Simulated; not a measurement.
Structures of equal composition on the (111)A surface of zinc-blende InP (In plane on top): 2x2 Al adatom at H3; 2x2 Al adatom at T4. The slabs share one bottom face, and each structure is named by its start. These are constructed structures in small cells; real faces may alloy, dewet or reconstruct in larger ones, and not all known structures of the face are among them. Slabs of about 14 Å, Fermi-Dirac smearing of 0.025 eV. Bottom of the slabs: H caps. Relaxed from the named starts with such symmetry as they have, on meshes of like density; energies extrapolated to zero smearing; spin only where a row says so; no spin-orbit coupling, no U. Brackets mark spin-polarised runs, whose order is one that fits the cell. Where a second, spin-polarised start was run, the lower counts.

These are r2SCAN, at the PBE geometry (plane waves to 500 eV, PAW) values and carry that method's errors.

Task: Put the candidates in order of energy per 1x1 cell, lowest first, for r2SCAN, at the PBE geometry.

Result: 2x2 Al adatom at T4 (0.000 eV, gap 0.41 eV on the mesh), 2x2 Al adatom at H3 (0.048 eV, gap 0.59 eV on the mesh)
